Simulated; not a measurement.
Worked example: self-consistent single point of AlAs (F-43m, 2 atoms in the cell) in the unnamed code.

Computed with PBEsol, PAW files made with PBE (plane waves; the unnamed code).

```yaml
crystal:
  lattice:
    - [0.00000, 2.82712, 2.82712]
    - [2.82712, 0.00000, 2.82712]
    - [2.82712, 2.82712, 0.00000]
  atoms:
    - { symbol: Al, position: [0.00000, 0.00000, 0.00000] }
    - { symbol: As, position: [0.75000, 0.75000, 0.75000] }
```

Reference input (self-consistent single point, DFT, PBE, plane waves, PAW files): basis.ecutwfc = 30.9 Ry; kpoints.mp_grid.grid = 10 10 10; hamiltonian.xc = pbe; hamiltonian.pseudopotentials = {kind: paw} (the program's default PAW files); scf.occupations.method = fixed. This run's input differs from it in these lines:

Unnamed-code input:
```diff
@@ -14,3 +14,3 @@
 hamiltonian:
-  xc: pbe
+  xc: pbesol
   pseudopotentials: { paw: { folder: ./paw }, kind: paw }
```

Output, abridged:

```
SCF iter   1: F=—  HF=-5338.633638 eV  |F-HF|=—  |Δ(HF+E_count)|=         —  Δρ=3.66e-2  dr2=6.74e-1  ethr=3.10e-3  ⟨swp⟩=4.5  Hψ=3122  notcnv=0  defer=70
all-band conjugate gradients solve this SCF's bands
preconditioner: auto → none
SCF iter   2: F=—  HF=-5338.471813 eV  |F-HF|=—  |Δ(HF+E_count)|=   1.62e-1  Δρ=1.62e-2  dr2=8.60e-2  ethr=3.10e-3  ⟨swp⟩=2.1  Hψ=1116  notcnv=0  defer=79
SCF iter   3: F=—  HF=-5338.453066 eV  |F-HF|=—  |Δ(HF+E_count)|=   1.87e-2  Δρ=3.98e-3  dr2=7.90e-3  ethr=4.78e-4  ⟨swp⟩=3.0  Hψ=1141  notcnv=0  defer=81
SCF iter   4: F=—  HF=-5338.449964 eV  |F-HF|=—  |Δ(HF+E_count)|=   3.10e-3  Δρ=7.97e-4  dr2=1.53e-4  ethr=4.39e-5  ⟨swp⟩=2.0  Hψ=1136  notcnv=0  defer=86
SCF iter   5: F=—  HF=-5338.449957 eV  |F-HF|=—  |Δ(HF+E_count)|=   7.90e-6  Δρ=1.71e-4  dr2=5.00e-6  ethr=8.52e-7  ⟨swp⟩=3.0  Hψ=897  notcnv=0  defer=86
SCF iter   6: F=—  HF=-5338.449958 eV  |F-HF|=—  |Δ(HF+E_count)|=   1.73e-6  Δρ=1.95e-5  dr2=7.02e-8  ethr=5.56e-10  ⟨swp⟩=5.6  Hψ=3548  notcnv=0
SCF iter   7: F=-5338.449958 eV  HF=-5338.449958 eV  |F-HF|=4.55e-12  |Δ(HF+E_count)|=   2.88e-8  Δρ=9.68e-7  dr2=3.66e-10  ethr=3.90e-10  ⟨swp⟩=4.5  Hψ=2224  notcnv=0
SCF 1 converged in 7 iterations: F = -5338.449958 eV  dr2 = 3.66e-10
Free energy (F): -5338.449958 eV
Internal energy: -5338.449958 eV  (E = F + TS)
E sigma→0 (E₀):  -5338.449958 eV
Fermi energy:    6.052047 eV
--- Forces (eV/Å), atoms counted from 1 ---
  atom   1  Al    -0.00000000     0.00000000    -0.00000000
  atom   2  As     0.00000000     0.00000000    -0.00000000
--- Stress (GPa, compression-positive) ---
        0.792221       0.000000       0.000000
        0.000000       0.792221       0.000000
       -0.000000       0.000000       0.792221
  P = ⅓ Tr σ = 0.7922 GPa (7.922 kbar)
  The stress holds the Pulay correction. Without it, at fixed plane waves, as pw.x and ABINIT print it: P = 0.7741 GPa
```

The run converged in 7 iterations. Against the reference run the pressure goes from 2.85 to 0.79 GPa and the gap on the mesh goes from 1.440 to 1.326 eV.

The starting cell comes from a database of computed structures (which also holds hypothetical and non-ambient phases and stackings), without a prior relaxation at this level. Its lattice was rescaled by a random factor within 2.5 % of one. The unnamed code's pressure includes its estimate of the finite-basis (Pulay) stress.
